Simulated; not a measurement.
# Point defect N on the S site (N_S) in monolayer 1H MoS2

Level of theory: PBE, PAW (plane waves to 420 eV). Set-up: 48-site cell; 3×3×1 Γ-centred k-points; start: the S site; not converged in cell size.

Neighbours after relaxation, in Å: of the N atom: Mo 2.01, Mo 2.01, Mo 2.01, S 2.68.

Formation energies E_f are those of the neutral cell. Chemical conditions: Mo-rich (Δμ(S) = -1.35 eV, Δμ(N) = -0.80 eV, bounded by Mo2N (I4_1/amd); only phases computed here count, gases as isolated molecules at 0 K). Reference phases: N: N2 molecule in a box, S: S8 molecule in a box.

```json
[
 {"charge": "0", "moment (μB)": "1.0", "point group": "C3v", "largest move off a lattice site (Å)": "0.65", "E_f, Mo-rich (eV)": "1.36"}
]
```

Point groups are those of the whole cell at tolerances of 0.03 and 0.1 Å ("near" where only the looser one holds); none is given for unsettled states.

All states together cost roughly 100 core-minutes.
